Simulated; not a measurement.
Start of a relaxation of (Ge)14/(ZnSe)4 zinc blende (110) superlattice on GaAs (the substrate's cell is 0.1 % off cubic on its mesh, so the two in-plane strains differ):

```yaml
crystal:
  lattice:
    - [4.06417, 0.00000, 0.00000]
    - [0.00000, 5.74176, 0.00000]
    - [0.00000, 0.00000, 36.63760]
  atoms:
    - { symbol: Ge, position: [0.00000, 0.00000, 0.00000] }
    - { symbol: Ge, position: [0.50000, 0.25000, 0.00000] }
    - { symbol: Ge, position: [0.50000, 0.50000, 0.05563] }
    - { symbol: Ge, position: [0.00000, 0.75000, 0.05563] }
    - { symbol: Ge, position: [0.00000, 0.00000, 0.11126] }
    - { symbol: Ge, position: [0.50000, 0.25000, 0.11126] }
    - { symbol: Ge, position: [0.50000, 0.50000, 0.16689] }
    - { symbol: Ge, position: [0.00000, 0.75000, 0.16689] }
    - { symbol: Ge, position: [0.00000, 0.00000, 0.22251] }
    - { symbol: Ge, position: [0.50000, 0.25000, 0.22251] }
    - { symbol: Ge, position: [0.50000, 0.50000, 0.27814] }
    - { symbol: Ge, position: [0.00000, 0.75000, 0.27814] }
    - { symbol: Ge, position: [0.00000, 0.00000, 0.33377] }
    - { symbol: Ge, position: [0.50000, 0.25000, 0.33377] }
    - { symbol: Ge, position: [0.50000, 0.50000, 0.38940] }
    - { symbol: Ge, position: [0.00000, 0.75000, 0.38940] }
    - { symbol: Ge, position: [0.00000, 0.00000, 0.44503] }
    - { symbol: Ge, position: [0.50000, 0.25000, 0.44503] }
    - { symbol: Ge, position: [0.50000, 0.50000, 0.50066] }
    - { symbol: Ge, position: [0.00000, 0.75000, 0.50066] }
    - { symbol: Ge, position: [0.00000, 0.00000, 0.55628] }
    - { symbol: Ge, position: [0.50000, 0.25000, 0.55628] }
    - { symbol: Ge, position: [0.50000, 0.50000, 0.61191] }
    - { symbol: Ge, position: [0.00000, 0.75000, 0.61191] }
    - { symbol: Ge, position: [0.00000, 0.00000, 0.66754] }
    - { symbol: Ge, position: [0.50000, 0.25000, 0.66754] }
    - { symbol: Ge, position: [0.50000, 0.50000, 0.72317] }
    - { symbol: Ge, position: [0.00000, 0.75000, 0.72317] }
    - { symbol: Zn, position: [0.00000, 0.00000, 0.77863] }
    - { symbol: Se, position: [0.50000, 0.25000, 0.77863] }
    - { symbol: Zn, position: [0.50000, 0.50000, 0.83393] }
    - { symbol: Se, position: [0.00000, 0.75000, 0.83393] }
    - { symbol: Zn, position: [0.00000, 0.00000, 0.88924] }
    - { symbol: Se, position: [0.50000, 0.25000, 0.88924] }
    - { symbol: Zn, position: [0.50000, 0.50000, 0.94454] }
    - { symbol: Se, position: [0.00000, 0.75000, 0.94454] }
```

These are PBE (plane waves to 420 eV, PAW) values and carry that method's errors. Spin–orbit coupling is left out. Its k-point mesh 8×6×1, Fermi–Dirac width 0.01 eV.

Held fixed: cell quantities a, b, angles; free forces relaxed under 0.02 eV/Å.

Question: What does it relax into, and how much energy is released?

Answer: The energy falls by 0.254 eV, and the end has space group Pmn2_1, which the start had and the run cannot lower.

```yaml
crystal:
  lattice:
    - [4.06417, 0.00000, 0.00000]
    - [0.00000, 5.74176, 0.00000]
    - [0.00000, 0.00000, 36.75606]
  atoms:
    - { symbol: Ge, position: [0.00000, 0.01014, 0.00349] }
    - { symbol: Ge, position: [0.50000, 0.25765, 0.99865] }
    - { symbol: Ge, position: [0.50000, 0.48354, 0.05629] }
    - { symbol: Ge, position: [0.00000, 0.73407, 0.05619] }
    - { symbol: Ge, position: [0.00000, 0.98793, 0.11152] }
    - { symbol: Ge, position: [0.50000, 0.23846, 0.11201] }
    - { symbol: Ge, position: [0.50000, 0.48727, 0.16743] }
    - { symbol: Ge, position: [0.00000, 0.73794, 0.16712] }
    - { symbol: Ge, position: [0.00000, 0.98764, 0.22265] }
    - { symbol: Ge, position: [0.50000, 0.23836, 0.22292] }
    - { symbol: Ge, position: [0.50000, 0.48754, 0.27840] }
    - { symbol: Ge, position: [0.00000, 0.73833, 0.27820] }
    - { symbol: Ge, position: [0.00000, 0.98758, 0.33373] }
    - { symbol: Ge, position: [0.50000, 0.23838, 0.33391] }
    - { symbol: Ge, position: [0.50000, 0.48758, 0.38944] }
    - { symbol: Ge, position: [0.00000, 0.73838, 0.38926] }
    - { symbol: Ge, position: [0.00000, 0.98754, 0.44477] }
    - { symbol: Ge, position: [0.50000, 0.23833, 0.44497] }
    - { symbol: Ge, position: [0.50000, 0.48764, 0.50052] }
    - { symbol: Ge, position: [0.00000, 0.73836, 0.50025] }
    - { symbol: Ge, position: [0.00000, 0.98727, 0.55574] }
    - { symbol: Ge, position: [0.50000, 0.23794, 0.55605] }
    - { symbol: Ge, position: [0.50000, 0.48793, 0.61165] }
    - { symbol: Ge, position: [0.00000, 0.73846, 0.61116] }
    - { symbol: Ge, position: [0.00000, 0.98354, 0.66688] }
    - { symbol: Ge, position: [0.50000, 0.23407, 0.66698] }
    - { symbol: Ge, position: [0.50000, 0.51014, 0.71968] }
    - { symbol: Ge, position: [0.00000, 0.75765, 0.72452] }
    - { symbol: Zn, position: [0.00000, 0.01880, 0.77685] }
    - { symbol: Se, position: [0.50000, 0.28166, 0.77854] }
    - { symbol: Zn, position: [0.50000, 0.54379, 0.83349] }
    - { symbol: Se, position: [0.00000, 0.79091, 0.83492] }
    - { symbol: Zn, position: [0.00000, 0.04379, 0.88968] }
    - { symbol: Se, position: [0.50000, 0.29091, 0.88825] }
    - { symbol: Zn, position: [0.50000, 0.51880, 0.94632] }
    - { symbol: Se, position: [0.00000, 0.78166, 0.94463] }
```
